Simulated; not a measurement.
The reference is KCl in the zinc blende structure (space group F-43m, No. 216; a = 6.952 Å; a hypothetical phase, not in the database extracts checked).

Level of theory: plane-wave PAW DFT at the PBEsol level (unnamed code 420 eV), no spin-orbit coupling.

One change was made to it. Results:

```csv
quantity,base,after
shortest interatomic distance,5.688 bohr,5.981 bohr
gap character,"indirect, X → Γ","indirect, point on the Γ–K line → Γ"
band gap,4.84 eV,4.34 eV
width of the top valence band,0.05 eV,0.02 eV
electron mass,0.54 mₑ (at Γ),0.49 mₑ (at Γ)
```

Q: Which change produced these results?
A. Cl → Br
B. Cl → I
C. K → Li
D. K → Cs

A: A, Cl → Br. For comparison, the band gap in the other runs: K → Cs gives 4.48 eV; Cl → I gives 3.97 eV; K → Li gives 5.88 eV.

With Br or I present, leaving out spin-orbit coupling can change the band edges; the top valence band is so flat here that its width and the position of its maximum can change too. Effective masses come from finite differences of ±0.01 Å⁻¹. Stability against distortions was not tested. As relaxed here, KBr, CsCl, KI and LiCl are hypothetical phases, not in the database extracts checked.
